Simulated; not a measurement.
Consider a (110) superlattice of 7 layers of CdTe and 7 of HgSe (both in the zinc blende type), in-plane lattice that of CdTe; the cell holds Cd7Te7Hg7Se7.

Calculation: PBE (plane waves to 420 eV, PAW). Scalar-relativistic, without spin–orbit coupling; with elements this heavy it can move edges by tenths of an eV. Its k-point mesh 7×5×1, Fermi–Dirac width 0.01 eV.

Task: Predict its period and gap.

Result: 
- period: 31.15 Å
- in-plane lattice vector: 4.680 Å
- strain of bulk HgSe held on this lattice, in plane and along the normal: +5.72 and +5.68 %, then -4.47 %
- PBE gap of the superlattice over the mesh and listed points off it: under 0.05 eV
